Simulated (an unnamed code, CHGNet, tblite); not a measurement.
# Enthalpy of formation of antifluorite Li₂S: levels of theory against measurement

Reference value: -1.52 eV/atom (measured, 298 K, no zero-point or thermal correction, our sources range from -1.544 to -1.520; as tabulated in Zhang et al. (2018), doi:10.1038/s41524-018-0065-z).

Put these levels in order of the enthalpy of formation that they give for antifluorite Li₂S, smallest first: CHGNet-r²SCAN, GFN2-xTB (tblite), PBE (unnamed code).

CHGNet-r²SCAN (-1.497 eV/atom), PBE (-1.358 eV/atom), GFN2-xTB (-1.067 eV/atom)

Differences against the reference: GFN2-xTB +0.453 eV/atom, CHGNet-r²SCAN +0.023 eV/atom, PBE +0.162 eV/atom.

The reference isn't brought to a static lattice, while the calculations are for one, so the differences are not the levels' errors alone.  A ± on a computed value is a rough bar: the spread of its extrapolation, a floor set from checks against published values, or a statistical error. GFN2-xTB: the method was fitted mainly to molecules. GFN2-xTB: the run uses a supercell at the zone centre in place of a k mesh. Each level is taken at its own relaxed cell. The unnamed code's density-functional and Hartree–Fock values are scalar-relativistic unless marked +SOC, with PAW data made under PBE.

Machine-learned potentials (CHGNet-r²SCAN) are trained on DFT data: a solid inside that data is no test of them.

Differences are worked out from the printed values.
